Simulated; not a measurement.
Start of a relaxation of rock-salt SrO (1 1 0) on 3C silicon carbide (1 1 0) (film strained to the substrate, started from cuts of the bulks and a machine-learned relaxation; slabs C30Si30 and O12Sr12, which can lie off the formulas), prepared with a machine-learned potential:

```yaml
crystal:
  lattice:
    - [7.58638, 0.00000, -0.00514]
    - [0.00000, 5.36438, 0.01458]
    - [1.45602, -0.96772, 27.33822]
  atoms:
    - { symbol: C, position: [0.47715, 0.29981, 0.04263] }
    - { symbol: C, position: [0.80836, 0.95556, 0.04117] }
    - { symbol: C, position: [0.14387, 0.61614, 0.04076] }
    - { symbol: C, position: [0.13259, 0.12640, 0.09925] }
    - { symbol: C, position: [0.47392, 0.81090, 0.09067] }
    - { symbol: C, position: [0.79959, 0.46203, 0.10047] }
    - { symbol: C, position: [0.13090, 0.64242, 0.15343] }
    - { symbol: C, position: [0.46014, 0.31163, 0.15359] }
    - { symbol: C, position: [0.79191, 0.97539, 0.15411] }
    - { symbol: C, position: [0.78487, 0.48399, 0.21098] }
    - { symbol: C, position: [0.11731, 0.15133, 0.21051] }
    - { symbol: C, position: [0.45270, 0.81964, 0.20829] }
    - { symbol: C, position: [0.77451, 0.99290, 0.26689] }
    - { symbol: C, position: [0.10885, 0.66057, 0.26623] }
    - { symbol: C, position: [0.44184, 0.32736, 0.26674] }
    - { symbol: C, position: [0.43208, 0.83656, 0.32258] }
    - { symbol: C, position: [0.76360, 0.50229, 0.32349] }
    - { symbol: C, position: [0.09838, 0.16968, 0.32316] }
    - { symbol: C, position: [0.42078, 0.34691, 0.38098] }
    - { symbol: C, position: [0.75492, 0.01396, 0.38001] }
    - { symbol: C, position: [0.08644, 0.67789, 0.37843] }
    - { symbol: C, position: [0.07867, 0.18787, 0.43628] }
    - { symbol: C, position: [0.41067, 0.85563, 0.43513] }
    - { symbol: C, position: [0.73904, 0.52614, 0.43654] }
    - { symbol: C, position: [0.05984, 0.68670, 0.48869] }
    - { symbol: C, position: [0.39813, 0.36359, 0.49727] }
    - { symbol: C, position: [0.73197, 0.04158, 0.49232] }
    - { symbol: C, position: [0.71840, 0.56368, 0.55043] }
    - { symbol: C, position: [0.05315, 0.19522, 0.55103] }
    - { symbol: C, position: [0.38621, 0.85330, 0.54403] }
    - { symbol: Si, position: [0.22445, 0.79657, 0.09509] }
    - { symbol: Si, position: [0.55117, 0.47475, 0.09624] }
    - { symbol: Si, position: [0.88275, 0.12886, 0.09612] }
    - { symbol: Si, position: [0.23511, 0.29927, 0.04658] }
    - { symbol: Si, position: [0.57372, 0.99099, 0.03257] }
    - { symbol: Si, position: [0.90215, 0.65235, 0.05078] }
    - { symbol: Si, position: [0.86686, 0.14992, 0.20999] }
    - { symbol: Si, position: [0.20301, 0.81861, 0.20943] }
    - { symbol: Si, position: [0.53464, 0.48518, 0.20966] }
    - { symbol: Si, position: [0.87989, 0.64495, 0.15516] }
    - { symbol: Si, position: [0.21111, 0.30955, 0.15415] }
    - { symbol: Si, position: [0.54285, 0.97534, 0.14983] }
    - { symbol: Si, position: [0.51354, 0.50223, 0.32381] }
    - { symbol: Si, position: [0.84820, 0.16948, 0.32330] }
    - { symbol: Si, position: [0.18216, 0.83664, 0.32255] }
    - { symbol: Si, position: [0.52474, 0.99290, 0.26555] }
    - { symbol: Si, position: [0.85847, 0.66004, 0.26710] }
    - { symbol: Si, position: [0.19195, 0.32742, 0.26662] }
    - { symbol: Si, position: [0.16107, 0.85504, 0.43427] }
    - { symbol: Si, position: [0.48896, 0.51985, 0.43938] }
    - { symbol: Si, position: [0.82822, 0.19544, 0.43601] }
    - { symbol: Si, position: [0.17126, 0.34532, 0.37999] }
    - { symbol: Si, position: [0.50475, 0.01310, 0.37959] }
    - { symbol: Si, position: [0.83534, 0.67912, 0.38017] }
    - { symbol: Si, position: [0.81447, 0.24876, 0.54486] }
    - { symbol: Si, position: [0.14931, 0.88345, 0.53806] }
    - { symbol: Si, position: [0.47447, 0.54511, 0.55551] }
    - { symbol: Si, position: [0.80950, 0.70495, 0.49366] }
    - { symbol: Si, position: [0.14925, 0.35854, 0.49486] }
    - { symbol: Si, position: [0.48212, 0.03011, 0.49326] }
    - { symbol: O, position: [0.40399, 0.46982, 0.61321] }
    - { symbol: O, position: [0.87202, 0.43553, 0.64434] }
    - { symbol: O, position: [0.12329, 0.95419, 0.69098] }
    - { symbol: O, position: [0.60939, 0.95536, 0.69190] }
    - { symbol: O, position: [0.86029, 0.47447, 0.76176] }
    - { symbol: O, position: [0.35344, 0.47035, 0.76006] }
    - { symbol: O, position: [0.59620, 0.99039, 0.82507] }
    - { symbol: O, position: [0.09133, 0.98341, 0.82242] }
    - { symbol: O, position: [0.34885, 0.50353, 0.89326] }
    - { symbol: O, position: [0.82170, 0.50728, 0.89395] }
    - { symbol: O, position: [0.08064, 0.04794, 0.93970] }
    - { symbol: O, position: [0.54183, 0.92800, 0.97219] }
    - { symbol: Sr, position: [0.11380, 0.46098, 0.68962] }
    - { symbol: Sr, position: [0.61354, 0.46133, 0.69028] }
    - { symbol: Sr, position: [0.37768, 0.00026, 0.63079] }
    - { symbol: Sr, position: [0.86648, 0.88995, 0.62754] }
    - { symbol: Sr, position: [0.59703, 0.48512, 0.82561] }
    - { symbol: Sr, position: [0.09434, 0.47877, 0.82377] }
    - { symbol: Sr, position: [0.85606, 0.97804, 0.75894] }
    - { symbol: Sr, position: [0.35437, 0.97012, 0.76138] }
    - { symbol: Sr, position: [0.07819, 0.51146, 0.94928] }
    - { symbol: Sr, position: [0.57209, 0.48459, 0.96066] }
    - { symbol: Sr, position: [0.34132, 0.98962, 0.89613] }
    - { symbol: Sr, position: [0.83459, 0.98983, 0.89624] }
```

These are PBE (plane waves to 420 eV, PAW) values and carry that method's errors. Spin–orbit coupling is left out; the runs are not spin-polarised. Its k-point mesh 3×4×1, Fermi–Dirac width 0.05 eV.

Held fixed: cell quantities a, b, gamma; free forces relaxed under 0.04 eV/Å.

Problem. What does it relax into, and how much energy is released?

Solution. The energy falls by 4.055 eV, and the end has space group P1.

```yaml
crystal:
  lattice:
    - [7.58616, -0.00069, 0.05848]
    - [-0.00031, 5.36343, 0.10221]
    - [1.68477, -0.51872, 26.48410]
  atoms:
    - { symbol: C, position: [0.45480, 0.30008, 0.03029] }
    - { symbol: C, position: [0.78618, 0.95108, 0.02873] }
    - { symbol: C, position: [0.11676, 0.59978, 0.03709] }
    - { symbol: C, position: [0.10634, 0.11360, 0.08753] }
    - { symbol: C, position: [0.44098, 0.79452, 0.08813] }
    - { symbol: C, position: [0.76668, 0.45050, 0.08999] }
    - { symbol: C, position: [0.09207, 0.62045, 0.14902] }
    - { symbol: C, position: [0.42379, 0.29145, 0.14777] }
    - { symbol: C, position: [0.75880, 0.95687, 0.14719] }
    - { symbol: C, position: [0.74217, 0.45423, 0.20691] }
    - { symbol: C, position: [0.07663, 0.12074, 0.20588] }
    - { symbol: C, position: [0.41063, 0.79043, 0.20610] }
    - { symbol: C, position: [0.72870, 0.95535, 0.26470] }
    - { symbol: C, position: [0.06203, 0.62162, 0.26540] }
    - { symbol: C, position: [0.39529, 0.28971, 0.26495] }
    - { symbol: C, position: [0.38074, 0.78979, 0.32337] }
    - { symbol: C, position: [0.71402, 0.45546, 0.32363] }
    - { symbol: C, position: [0.04769, 0.12171, 0.32294] }
    - { symbol: C, position: [0.36673, 0.29067, 0.38220] }
    - { symbol: C, position: [0.69868, 0.95452, 0.38142] }
    - { symbol: C, position: [0.03263, 0.62102, 0.38246] }
    - { symbol: C, position: [0.01970, 0.12092, 0.43932] }
    - { symbol: C, position: [0.35083, 0.79183, 0.44057] }
    - { symbol: C, position: [0.68555, 0.45739, 0.44112] }
    - { symbol: C, position: [0.00333, 0.61431, 0.50083] }
    - { symbol: C, position: [0.33830, 0.29498, 0.50010] }
    - { symbol: C, position: [0.66492, 0.95124, 0.49837] }
    - { symbol: C, position: [0.65384, 0.45203, 0.55953] }
    - { symbol: C, position: [0.98876, 0.10085, 0.55132] }
    - { symbol: C, position: [0.32316, 0.80057, 0.55808] }
    - { symbol: Si, position: [0.19343, 0.78598, 0.09006] }
    - { symbol: Si, position: [0.51661, 0.45937, 0.08811] }
    - { symbol: Si, position: [0.85842, 0.12208, 0.08724] }
    - { symbol: Si, position: [0.21105, 0.28065, 0.02913] }
    - { symbol: Si, position: [0.53896, 0.98157, 0.03067] }
    - { symbol: Si, position: [0.89023, 0.66596, 0.04755] }
    - { symbol: Si, position: [0.82709, 0.12137, 0.20608] }
    - { symbol: Si, position: [0.16046, 0.78776, 0.20691] }
    - { symbol: Si, position: [0.49172, 0.45622, 0.20622] }
    - { symbol: Si, position: [0.84202, 0.62368, 0.14985] }
    - { symbol: Si, position: [0.17451, 0.28640, 0.14699] }
    - { symbol: Si, position: [0.50786, 0.95835, 0.14719] }
    - { symbol: Si, position: [0.46387, 0.45636, 0.32357] }
    - { symbol: Si, position: [0.79790, 0.12247, 0.32302] }
    - { symbol: Si, position: [0.13066, 0.78835, 0.32382] }
    - { symbol: Si, position: [0.47852, 0.95628, 0.26475] }
    - { symbol: Si, position: [0.81229, 0.62237, 0.26531] }
    - { symbol: Si, position: [0.14543, 0.28824, 0.26453] }
    - { symbol: Si, position: [0.10116, 0.78689, 0.44136] }
    - { symbol: Si, position: [0.43462, 0.45873, 0.44110] }
    - { symbol: Si, position: [0.77007, 0.12419, 0.43849] }
    - { symbol: Si, position: [0.11695, 0.28802, 0.38143] }
    - { symbol: Si, position: [0.44789, 0.95648, 0.38211] }
    - { symbol: Si, position: [0.78319, 0.62166, 0.38226] }
    - { symbol: Si, position: [0.76751, 0.16696, 0.54077] }
    - { symbol: Si, position: [0.07875, 0.78152, 0.55928] }
    - { symbol: Si, position: [0.40758, 0.48203, 0.55751] }
    - { symbol: Si, position: [0.75529, 0.62285, 0.50108] }
    - { symbol: Si, position: [0.09171, 0.28662, 0.49829] }
    - { symbol: Si, position: [0.41386, 0.95988, 0.50025] }
    - { symbol: O, position: [0.33105, 0.36710, 0.61399] }
    - { symbol: O, position: [0.00671, 0.69125, 0.62012] }
    - { symbol: O, position: [0.26267, 0.06027, 0.70342] }
    - { symbol: O, position: [0.75424, 0.09147, 0.69644] }
    - { symbol: O, position: [0.99090, 0.57613, 0.75403] }
    - { symbol: O, position: [0.49608, 0.59764, 0.75346] }
    - { symbol: O, position: [0.72862, 0.09390, 0.83414] }
    - { symbol: O, position: [0.21557, 0.07757, 0.83502] }
    - { symbol: O, position: [0.46551, 0.55723, 0.88481] }
    - { symbol: O, position: [0.95532, 0.59164, 0.89197] }
    - { symbol: O, position: [0.16947, 0.18986, 0.96838] }
    - { symbol: O, position: [0.49099, 0.86762, 0.97396] }
    - { symbol: Sr, position: [0.25258, 0.61147, 0.69074] }
    - { symbol: Sr, position: [0.76845, 0.61335, 0.68838] }
    - { symbol: Sr, position: [0.51191, 0.04171, 0.62649] }
    - { symbol: Sr, position: [0.04166, 0.18023, 0.63749] }
    - { symbol: Sr, position: [0.72762, 0.60016, 0.82704] }
    - { symbol: Sr, position: [0.22767, 0.59607, 0.82463] }
    - { symbol: Sr, position: [0.98982, 0.09411, 0.76406] }
    - { symbol: Sr, position: [0.49771, 0.10272, 0.76070] }
    - { symbol: Sr, position: [0.21239, 0.67971, 0.95104] }
    - { symbol: Sr, position: [0.67701, 0.54090, 0.96168] }
    - { symbol: Sr, position: [0.45012, 0.10868, 0.89662] }
    - { symbol: Sr, position: [0.96436, 0.11348, 0.90083] }
```
